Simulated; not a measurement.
Start of a relaxation of zinc blende InSb, (001) cell, strained to GaSb (held in plane at the lattice of GaSb):

```xyz
4
Lattice="4.3996 0.0000 0.0000 0.0000 4.3996 0.0000 0.0000 0.0000 6.8960" Properties=species:S:1:pos:R:3 pbc="T T T"
In     0.0000     0.0000     0.0000
Sb     2.1998     0.0000     1.7240
In     2.1998     2.1998     3.4480
Sb     0.0000     2.1998     5.1720
```

These are PBE (plane waves to 420 eV, PAW) values and carry that method's errors. No spin–orbit coupling. Its k-point mesh 7×7×5, Fermi–Dirac width 0.01 eV.

Held fixed: cell quantities a, b, angles; free forces relaxed under 0.01 eV/Å.

What does it relax into, and how much energy is released?

The energy falls by 0.016 eV, and the end has space group I-4m2, which the start had and the run cannot lower.

```xyz
4
Lattice="4.3996 0.0000 0.0000 0.0000 4.3996 0.0000 0.0000 0.0000 7.0475" Properties=species:S:1:pos:R:3 pbc="T T T"
In     0.0000     0.0000     0.0000
Sb     2.1998     0.0000     1.7619
In     2.1998     2.1998     3.5238
Sb     0.0000     2.1998     5.2857
```
